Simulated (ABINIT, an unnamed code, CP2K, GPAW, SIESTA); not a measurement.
**Code comparison for ZnO (P6_3mc, 4 atoms in the cell)**

Band-structure calculation.

```yaml
crystal:
  lattice:
    - [3.23735, 0.00000, 0.00000]
    - [-1.61868, 2.80363, 0.00000]
    - [0.00000, 0.00000, 5.22206]
  atoms:
    - { symbol: Zn, position: [0.66667, 0.33333, 0.50059] }
    - { symbol: Zn, position: [0.33333, 0.66667, 0.00059] }
    - { symbol: O, position: [0.66667, 0.33333, 0.87972] }
    - { symbol: O, position: [0.33333, 0.66667, 0.37972] }
```

Shared settings, as the unnamed code writes them: kpoints.mp_grid.grid = 8 8 5; scf.occupations.method = fermi_dirac; scf.occupations.width = 0.02 eV. Potentials and cutoffs stand in the table.

```csv
code,model,gap along the path (eV),smallest direct gap (eV),cutoff
SIESTA,"GGA PBE, numerical atomic orbitals DZP, PseudoDojo PBE standard norm-conserving potentials (rewritten from UPF to PSML)",1.13,1.13,grid 300 Ry
CP2K,"PBE, GPW, DZVP-MOLOPT-SR-GTH basis, GTH-PBE potentials (GTH_POTENTIALS)",0.80,0.80,grid 600 Ry
GPAW,"PBE, GPAW PAW datasets PBE (gpaw-data 1.0.1)",0.79,0.79,950 eV
ABINIT,"PBE, PAW (JTH v2.0 PBE PAW)",0.79,0.79,30 Ha
unnamed code,"PBE, PAW files",0.80,0.80,default
```

The spread over the programs that give each value: gap along the path within 0.34 eV; smallest direct gap within 0.34 eV.

SIESTA and CP2K use small atom-centred bases, whose incompleteness enters pressures, forces and empty levels differently from a plane-wave cutoff.

In the gap along the path, SIESTA stands apart from the plane-wave programs.

The starting cell comes from a database of computed structures (which also holds hypothetical and non-ambient phases and stackings), without a prior relaxation at this level.

Left out of this page: Quantum ESPRESSO and FLEUR (not drawn, or without a comparable value).

Keys are those of the unnamed code.
